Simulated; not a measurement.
## MoS2, response to strain

The reference is MoS$_{2}$ in the 3R-MoS2 type structure (space group R3m, No. 160; layered, stacked along the Cartesian z axis).

```
CELL_PARAMETERS angstrom
      1.55787     0.89944     5.78587
     -1.55787     0.89944     5.78587
      0.00000    -1.79888     5.78587
ATOMIC_POSITIONS crystal
  Mo 0.00004 0.00004 0.00004
  S  0.75646 0.75646 0.75646
  S  0.57680 0.57680 0.57680
```

Cartesian axes are those of the cell as printed.

Strains are applied to the cell and any free atomic positions relax; under stress the whole cell relaxes.

Level of theory: PBEsol-D3(BJ), PAW, 420 eV (scalar-relativistic without spin-orbit coupling), earlier PAW set.

Candidates:
(a) uniaxial strain ε_zz = −0.20 %
(b) uniaxial strain ε_xx = +1.05 %
(c) uniaxial stress, 3 GPa tension along x
(d) uniaxial strain ε_zz = +5.87 %

Notes on the quantities. energy relative to the base: free energy F.

Q: Order them by energy relative to the base, lowest first.

A: (a) uniaxial strain ε_zz = −0.20 % (0.0 meV/atom), (b) uniaxial strain ε_xx = +1.05 % (+1.4 meV/atom), (c) uniaxial stress, 3 GPa tension along x (+2.1 meV/atom), (d) uniaxial strain ε_zz = +5.87 % (+11 meV/atom)

Stability under load was not tested beyond the relaxation.
